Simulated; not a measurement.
This input is the reference run, Mg$_{2}$Ge in the anti-fluorite structure (space group Fm-3m, No. 225), computed with PBEsol (PAW, no spin-orbit coupling):

Input:
```yaml
crystal:
  lattice:
    - [0, 3.1822161918, 3.1822161918]
    - [3.1822161918, 0, 3.1822161918]
    - [3.1822161918, 3.1822161918, 0]
  atoms:
    - { symbol: Mg, position: [0.25, 0.25, 0.25] }
    - { symbol: Mg, position: [0.75, 0.75, 0.75] }
    - { symbol: Ge, position: [0, 0, 0] }
basis: { ecutwfc: 420, ecutrho_ratio: 4, xc_grid: 2, fft_grid_basis: typed }
kpoints: { mp_grid: { grid: [13, 13, 13] } }
hamiltonian:
  xc: pbesol
  dispersion: none
  pseudopotentials: { kind: paw }
scf: { occupations: { method: fermi_dirac, width: 0.05 }, convergence: { dr2_threshold: 0.0000000003 } }
output: { forces: true, stress: true }
checkpoint: { write: state.ck, write_every: 1000 }
```

Problem. Write the input for this change: uniaxial strain ε_zz = +1.00 %, all other strain components held at zero; the atoms relax in the strained cell.

Solution. 
Input:
```yaml
crystal:
  lattice:
    - [0, 3.1822161918, 3.2140383537]
    - [3.1822161918, 0, 3.2140383537]
    - [3.1822161918, 3.1822161918, 0]
  atoms:
    - { symbol: Mg, position: [0.25, 0.25, 0.25] }
    - { symbol: Mg, position: [0.75, 0.75, 0.75] }
    - { symbol: Ge, position: [0, 0, 0] }
basis: { ecutwfc: 420, ecutrho_ratio: 4, xc_grid: 2, fft_grid_basis: typed }
kpoints: { mp_grid: { grid: [13, 13, 13] } }
hamiltonian:
  xc: pbesol
  dispersion: none
  pseudopotentials: { kind: paw }
scf: { occupations: { method: fermi_dirac, width: 0.05 }, convergence: { dr2_threshold: 0.0000000003 } }
relax: { f_tol: 0.005, max_steps: 50 }
output: { forces: true, stress: true }
checkpoint: { write: state.ck, write_every: 1000 }
```
This is the input that was run.

Whether these cells are dynamically stable was not tested.
